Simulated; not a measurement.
## In vacancy in bixbyite In2O3

Calculation: PBE, PAW (plane waves to 420 eV). The supercell holds 80 host sites (1×1×1 repeats of a cell of 80 atoms), with a 2×2×2 Γ-centred k-point sampling for the final energies. Site at the start: the In site of threefold-inversion symmetry (Wyckoff position 8b). Finite-size correction: monopole term and site-potential alignment. Dielectric constants: PBE linear response of the host. Host gap at this level: 0.94 eV. A cell of this size leaves errors of a few tenths of an eV. The semilocal functional narrows the gap, so deep levels can fall outside it. Spin–orbit coupling is left out. Each state is the lowest found from its start.

Formation energies E_f are given with the Fermi level at the valence-band maximum. Chemical conditions: In-rich (Δμ(In) = 0.00 eV; only phases computed here count, gases as isolated molecules at 0 K); O-rich (Δμ(In) = -3.89 eV; only phases computed here count, gases as isolated molecules at 0 K). Reference phases: In: tetragonal indium.

Charges with a result: +1, 0, −1, −2, −3. Others weren't obtained, and one of them could lie lower, also by skipping a charge.

| charge | moment (μB) | largest move off a lattice site (Å) | image correction with alignment (eV) | E_f, In-rich (eV) | E_f, O-rich (eV) | above the lowest spin state (eV) |
|---|---|---|---|---|---|---|
| +1† | 4.0 | 0.22 | -0.30 | – | – | 0.00 |
| +1† | not spin-polarised | 0.25 | -0.36 | – | – | 0.32 |
| 0† | 3.0 | 0.22 | 0.00 | 8.64 | 4.75 | 0.00 |
| 0† | 3.0 | 0.22 | 0.00 | 8.64 | 4.75 | 0.00 |
| −1† | 2.0 | 0.24 | 0.54 | – | – | 0.00 |
| −1† | not spin-polarised | 0.26 | 0.56 | – | – | 0.17 |
| −2† | 1.0 | 0.25 | 1.35 | – | – | 0.00 |
| −2† | 1.0 | 0.25 | 1.35 | – | – | 0.00 |
| −3† | not spin-polarised | 0.27 | 2.44 | – | – | 0.00 |

† Not settled in this cell, so no level is given: charge +1: level within 0.1 eV of a band edge or past it; charge 0: carriers not clearly localised; charge −1: a level filled in part; charge −2: a level filled in part; charge −3: level within 0.1 eV of a band edge or past it.

Starting moments that weren't kept: charge +1 began with 2 μB and ended with 4.0; charge 0 began with 1 μB and ended with 3.0; charge −2 began with 3 μB and ended with 1.0.

Flagged in the runs: a host whose relaxation on this sampling wasn't shown to rest, a strain field that reaches the edge of the cell, host ions not shown at rest.

All states together cost very roughly 5 core-hours.
